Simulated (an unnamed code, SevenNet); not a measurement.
For TiRh (P4/mmm, No. 123), the machine-learned potential SevenNet-0 (trained on PBE and PBE+U data) gives:

| Item | Value |
|---|---|
| equilibrium lattice constant a | 2.943 Å |
| c axis length | 3.477 Å |

### Question
What does r²SCAN in the unnamed code (plane waves, PAW) give for the same quantities?

### Answer

- lattice constant a: 2.950 Å (grows by 0.2 %)
- lattice parameter c: 3.385 Å (shrinks by 2.6 %)

Changes are worked out from the printed values.

Unless a cell is named, each level is at its own relaxed cell (SevenNet-0 15.06, r²SCAN 14.73 Å³/atom).

The unnamed code's density-functional and Hartree–Fock values are scalar-relativistic unless marked +SOC, with PAW data made under PBE.

The unnamed code is a program for electronic structure.
